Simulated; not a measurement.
Input and output of a zone-centre phonon calculation for GeSe (Fm-3m, 2 atoms in the cell).

Level of theory: LDA (PW92), default PAW files made with PBE (plane waves).

```
GeSe
1.0
    0.00000     2.81688     2.81688
    2.81688     0.00000     2.81688
    2.81688     2.81688     0.00000
Ge Se
1 1
Cartesian
  0.00000   0.00000   0.00000
  2.81688   2.81688   2.81688
```

Reference input (self-consistent single point, DFT, LDA (PW92), plane waves, default PAW files made with PBE): basis.ecutwfc = 420 eV; kpoints.mp_grid.grid = 8 8 8; hamiltonian.xc = lda; hamiltonian.pseudopotentials = {kind: paw} (the program's default PAW files); scf.occupations.method = fermi_dirac; scf.occupations.width = 0.1 eV. This run's input differs from it in these lines:

```diff
@@ -20,8 +20,9 @@
   occupations:
-    method: fermi_dirac
-    width: 0.1
-output:
-  forces: true
-  eigenvalues: true
-  stress: true
+    method: fixed
+  convergence:
+    dr2_threshold: 1.0e-03 eV
+phonons:
+  method: dfpt
+  dielectric: true
+  rigid_motions: translations
```

Log, with long lists cut:

```
SCF iter   1: F=—  HF=-9599.418785 eV  |F-HF|=—  |Δ(HF+E_count)|=         —  Δρ=4.75e-3  dr2=4.63e-3  ethr=1.77e-3  ⟨swp⟩=4.0  Hψ=4360  notcnv=0  defer=64
all-band conjugate gradients solve this SCF's bands
preconditioner: auto → none
SCF iter   2: F=—  HF=-9599.416363 eV  |F-HF|=—  |Δ(HF+E_count)|=   2.42e-3  Δρ=1.81e-3  dr2=7.49e-4  ethr=1.54e-5  ⟨swp⟩=2.0  Hψ=2315  notcnv=0  defer=112
SCF iter   3: F=—  HF=-9599.416180 eV  |F-HF|=—  |Δ(HF+E_count)|=   1.83e-4  Δρ=7.70e-4  dr2=2.74e-4  ethr=2.50e-6  ⟨swp⟩=2.1  Hψ=2140  notcnv=0  defer=108
SCF iter   4: F=—  HF=-9599.416080 eV  |F-HF|=—  |Δ(HF+E_count)|=   1.00e-4  Δρ=1.32e-4  dr2=4.55e-6  ethr=9.12e-7  ⟨swp⟩=3.0  Hψ=2121  notcnv=0  defer=108
iter 5 did not close the SCF: its close was put off for the readings that it lacked (scf_convergence_deferred on its scf_iter line)
SCF iter   5: F=-9599.416080 eV  HF=-9599.416080 eV  |F-HF|=1.89e-7  |Δ(HF+E_count)|=   2.73e-8  Δρ=2.11e-5  dr2=1.33e-7  ethr=1.52e-8  ⟨swp⟩=2.0  Hψ=1416  notcnv=0  defer=108
SCF iter   6: F=-9599.416080 eV  HF=-9599.416080 eV  |F-HF|=1.24e-8  |Δ(HF+E_count)|=   9.34e-8  Δρ=4.11e-6  dr2=7.53e-9  ethr=4.42e-10  ⟨swp⟩=9.6  Hψ=8482  notcnv=0
SCF 1 converged in 6 iterations: F = -9599.416080 eV  dr2 = 7.53e-9
DFPT response loops at Γ: preconditioner auto → none (the input reference at scf.mixing.eps_inf says where Resta's filter doesn't serve); β = 0.50 …
── the response to a field inside a basis, on 18×18×18 k-points: an SCF that follows is theirs, and a resumed run solves both again ──
Crystal: 2 atoms, lattice volume = 44.703 Å³
Bands: 16, of which v1, the nominal top of the filled ones, is band 15 counted from 1 (14 counted from 0)
k-points: 570 of 5832 (irreducible under 12 space group operations)
Initial density: handed on by an earlier stage of this run
Initial wavefunctions: pseudopotential atomic-orbital guess (no wavefunctions were taken with the density)
Eigensolver: Dense (570 Hₖ)
   [... lines left out ...]
WARN: field response: inside a basis, on 18×18×18 points, no mesh in reach settles it …
WARN: field response: ε∞ stands inside a basis, on 18×18×18 points …
Free energy (F): -9599.416080 eV
Fermi energy:    9.164914 eV
   [... lines left out ...]
        102.33      1            28.8393
  optical modes at Γ + LO–TO along q̂ = [0.0000, 1.0000, 0.0000]:
      ω (cm⁻¹)  modes    IR ((D/Å)²/amu)
       -118.40      2            57.6786
        102.33      1            28.8393
  optical modes at Γ + LO–TO along q̂ = [0.0000, 0.0000, 1.0000]:
      ω (cm⁻¹)  modes    IR ((D/Å)²/amu)
       -118.40      2            57.6786
        102.33      1            28.8393
```

The run's two SCF cycles took 10 iterations in all, 6 of them in the first. The threshold used was 1e-7 eV, not the looser 1e-3 eV that the input asks for, so the results don't show the effect of a loose threshold.  The full log also holds: “iter 5 did not close the SCF: its close was put off for the readings that it lacked (scf_convergence_deferred on its scf_iter line)”.

Summary of the result:
| Quantity | Result |
|---|---|
| Free energy E − TS (on the zero of these files) | -9599.4161 eV |
| Top of the valence band (on the code's own zero) | 9.16 eV |
| Gap on the k-point mesh | 0.13 eV |
| Zone-centre frequencies on the 8×8×8 mesh, not checked on a denser one (cm⁻¹; negative means imaginary) | -118, -118, -118, 0, 0, 0 |
| ε∞ solved on 18×18×18 k-points, not converged: the run puts its possible error above the value itself (xx, yy, zz) | 56.2, 56.2, 56.2 |
| Born charges from the same solve, likewise not converged and not usable as values (mean of the diagonal, e) | Ge 6.88, Se -6.88 |

The starting cell comes from a database of computed structures (which also holds hypothetical and non-ambient phases and stackings), without a prior relaxation at this level. Its lattice was rescaled by up to half a per cent. The frequencies listed for the zone centre hold no LO-TO term. The log's LO–TO-split frequency and infrared intensities rest on the unconverged ε∞ and Born charges, so they aren't reliable either.

Cost on one core of a shared machine: roughly 2 min.

Keys are those of the program.
